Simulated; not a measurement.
Related cells compared by their work function (top / bottom face where they differ).

Cell A: a slab of Ir (fcc, Fm-3m) cut along (111), 36 atoms, hexagonal cell of 8.21 Å (58.4 Å²), symmetry P-3m1, 6.6 Å thick under 16 Å of vacuum, in-plane vectors held at the crystal's; planes from bottom to top: Ir9 × 4; all atoms within 0.5 Å of the crystal's sites, so no reconstruction; spin state with PBE: run without spin, k-point mesh 5×5×1.
```yaml
crystal:
  lattice:
    - [8.21323, 0.00000, 0.00000]
    - [4.10661, 7.11286, 0.00000]
    - [0.00000, 0.00000, 22.70607]
  atoms:
    - { symbol: Ir, position: [0.00000, 0.00000, 0.35484] }
    - { symbol: Ir, position: [0.33333, 0.00000, 0.35484] }
    - { symbol: Ir, position: [0.66667, 0.00000, 0.35484] }
    - { symbol: Ir, position: [0.00000, 0.33333, 0.35484] }
    - { symbol: Ir, position: [0.33333, 0.33333, 0.35484] }
    - { symbol: Ir, position: [0.66667, 0.33333, 0.35484] }
    - { symbol: Ir, position: [0.00000, 0.66667, 0.35484] }
    - { symbol: Ir, position: [0.33333, 0.66667, 0.35484] }
    - { symbol: Ir, position: [0.66667, 0.66667, 0.35484] }
    - { symbol: Ir, position: [0.11111, 0.11111, 0.45140] }
    - { symbol: Ir, position: [0.44444, 0.11111, 0.45140] }
    - { symbol: Ir, position: [0.77778, 0.11111, 0.45140] }
    - { symbol: Ir, position: [0.11111, 0.44444, 0.45140] }
    - { symbol: Ir, position: [0.44444, 0.44444, 0.45140] }
    - { symbol: Ir, position: [0.77778, 0.44444, 0.45140] }
    - { symbol: Ir, position: [0.11111, 0.77778, 0.45140] }
    - { symbol: Ir, position: [0.44444, 0.77778, 0.45140] }
    - { symbol: Ir, position: [0.77778, 0.77778, 0.45140] }
    - { symbol: Ir, position: [0.88889, 0.22222, 0.54860] }
    - { symbol: Ir, position: [0.22222, 0.22222, 0.54860] }
    - { symbol: Ir, position: [0.55556, 0.22222, 0.54860] }
    - { symbol: Ir, position: [0.88889, 0.55556, 0.54860] }
    - { symbol: Ir, position: [0.22222, 0.55556, 0.54860] }
    - { symbol: Ir, position: [0.55556, 0.55556, 0.54860] }
    - { symbol: Ir, position: [0.88889, 0.88889, 0.54860] }
    - { symbol: Ir, position: [0.22222, 0.88889, 0.54860] }
    - { symbol: Ir, position: [0.55556, 0.88889, 0.54860] }
    - { symbol: Ir, position: [0.00000, 0.00000, 0.64516] }
    - { symbol: Ir, position: [0.33333, 0.00000, 0.64516] }
    - { symbol: Ir, position: [0.66667, 0.00000, 0.64516] }
    - { symbol: Ir, position: [0.00000, 0.33333, 0.64516] }
    - { symbol: Ir, position: [0.33333, 0.33333, 0.64516] }
    - { symbol: Ir, position: [0.66667, 0.33333, 0.64516] }
    - { symbol: Ir, position: [0.00000, 0.66667, 0.64516] }
    - { symbol: Ir, position: [0.33333, 0.66667, 0.64516] }
    - { symbol: Ir, position: [0.66667, 0.66667, 0.64516] }
```

Cell B: a slab of Ir (fcc, Fm-3m) cut along (111), 39 atoms, hexagonal cell of 8.21 Å (58.4 Å²), symmetry Cm, 9.7 Å thick under 16 Å of vacuum, in-plane vectors held at the crystal's; planes from bottom to top: Ir9 × 4 | S | O2; added, foreign or displaced atoms, above the top plane: SO2 bound through S to 1 Ir at 2.17 Å; spin state with PBE: run without spin, k-point mesh 5×5×1.
```yaml
crystal:
  lattice:
    - [8.21323, 0.00000, 0.00000]
    - [4.10661, 7.11286, 0.00000]
    - [0.00000, 0.00000, 25.90806]
  atoms:
    - { symbol: Ir, position: [0.99978, 0.00018, 0.31119] }
    - { symbol: Ir, position: [0.33360, 0.99947, 0.31193] }
    - { symbol: Ir, position: [0.66671, 0.00018, 0.31119] }
    - { symbol: Ir, position: [0.99983, 0.33307, 0.31112] }
    - { symbol: Ir, position: [0.33376, 0.33307, 0.31112] }
    - { symbol: Ir, position: [0.66672, 0.33323, 0.31131] }
    - { symbol: Ir, position: [0.00014, 0.66639, 0.31113] }
    - { symbol: Ir, position: [0.33374, 0.66625, 0.31113] }
    - { symbol: Ir, position: [0.66668, 0.66625, 0.31113] }
    - { symbol: Ir, position: [0.11109, 0.11108, 0.39596] }
    - { symbol: Ir, position: [0.44449, 0.11108, 0.39596] }
    - { symbol: Ir, position: [0.77780, 0.11107, 0.39607] }
    - { symbol: Ir, position: [0.11142, 0.44383, 0.39567] }
    - { symbol: Ir, position: [0.44459, 0.44412, 0.39601] }
    - { symbol: Ir, position: [0.77796, 0.44412, 0.39601] }
    - { symbol: Ir, position: [0.11134, 0.77782, 0.39564] }
    - { symbol: Ir, position: [0.44464, 0.77739, 0.39606] }
    - { symbol: Ir, position: [0.77750, 0.77782, 0.39564] }
    - { symbol: Ir, position: [0.88632, 0.22353, 0.48171] }
    - { symbol: Ir, position: [0.22208, 0.22251, 0.48091] }
    - { symbol: Ir, position: [0.55682, 0.22353, 0.48171] }
    - { symbol: Ir, position: [0.88861, 0.55517, 0.48082] }
    - { symbol: Ir, position: [0.22289, 0.55517, 0.48082] }
    - { symbol: Ir, position: [0.55656, 0.55355, 0.48145] }
    - { symbol: Ir, position: [0.88868, 0.88930, 0.48085] }
    - { symbol: Ir, position: [0.22200, 0.88884, 0.48083] }
    - { symbol: Ir, position: [0.55583, 0.88884, 0.48083] }
    - { symbol: Ir, position: [0.00335, 0.99612, 0.56520] }
    - { symbol: Ir, position: [0.33361, 0.99945, 0.56549] }
    - { symbol: Ir, position: [0.66720, 0.99612, 0.56520] }
    - { symbol: Ir, position: [0.00340, 0.33351, 0.56537] }
    - { symbol: Ir, position: [0.32976, 0.33351, 0.56537] }
    - { symbol: Ir, position: [0.66736, 0.33195, 0.57356] }
    - { symbol: Ir, position: [0.00009, 0.66649, 0.56552] }
    - { symbol: Ir, position: [0.33021, 0.66955, 0.56519] }
    - { symbol: Ir, position: [0.66690, 0.66955, 0.56519] }
    - { symbol: S, position: [0.66587, 0.33493, 0.65745] }
    - { symbol: O, position: [0.57775, 0.51117, 0.68586] }
    - { symbol: O, position: [0.75294, 0.16079, 0.68680] }
```

All numbers come from an electronic-structure code, plane waves with PAW, the program's default PAW set, cutoff 420 eV, 500 eV for r2SCAN. The structures are at rest with PBE, within the held lattices; other levels are single points on them. Neutral cells; Fermi-Dirac smearing of at most 0.10 eV in the solids, energies taken to zero width. The lattices are those relaxed with PBE, so at other levels the solids can be strained, which adds to the spread. Larger cells are relaxed from a start prepared with the learned potential CHGNet, on a coarser mesh till forces fall under 0.03 eV/Å, which some starts already meet. Cells are local rest points, mostly with their start's symmetry. The runs are scalar-relativistic, without spin-orbit coupling. The d electrons get no Hubbard U. Values are for these cell sizes. A dispersion term ran beside these levels; it doesn't touch the electrons. Vacuum level less Fermi level; the slabs are metallic.

**Question.** Predict the work function (top / bottom face where they differ) (eV) of each cell with PBE.

**Answer.** 
```json
[
 {"system": "A", "PBE": "5.49"},
 {"system": "B", "PBE": "6.14 / 5.49"}
]
```

With PBE the top face's value of B exceeds that of A by 0.65 eV.

**Question.** Does the picture change with the functional?

**Answer.** 
| system | r2SCAN |
|---|---|
| A | 5.55 |
| B | 6.22 / 5.54 |

With r2SCAN the top face's value of B exceeds that of A by 0.67 eV.
